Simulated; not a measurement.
Response to strain in AlSb

Take AlSb in the zinc blende structure (space group F-43m, No. 216; a = 6.177 Å) as the base. Axes: x, y, z lie along the cube axes.

Strains are applied to the cell and any free atomic positions relax; under biaxial strain the out-of-plane vector relaxes too.

Level of theory: DFT with r2SCAN, PAW potentials and a 500 eV plane-wave cutoff, no SOC.

| case | gap character | space group | band gap |
|---|---|---|---|
| base | – | F-43m (No. 216) | 1.51 eV |
| biaxial strain +0.66 %, plane normal [001], relaxed out of plane | indirect, Γ → Γ–M (85 % along) | I-4m2 (No. 119) | 1.41 eV |
| biaxial strain −1.59 %, plane normal [110], relaxed out of plane | indirect, Γ → X | Imm2 (No. 44) | (withheld) |
| biaxial strain +0.63 %, plane normal [111], relaxed out of plane | indirect, Γ → F–Γ (15 % along) | R3m (No. 160) | (withheld) |

**Question.** Complete the table.

**Answer.** 
- biaxial strain −1.59 %, plane normal [110], relaxed out of plane, band gap: 1.24 eV
- biaxial strain +0.63 %, plane normal [111], relaxed out of plane, band gap: 1.46 eV

With Sb present, leaving out spin-orbit coupling can change the band edges. Whether these cells are dynamically stable was not tested. Labels are those of the standard path for the cell's own space group.
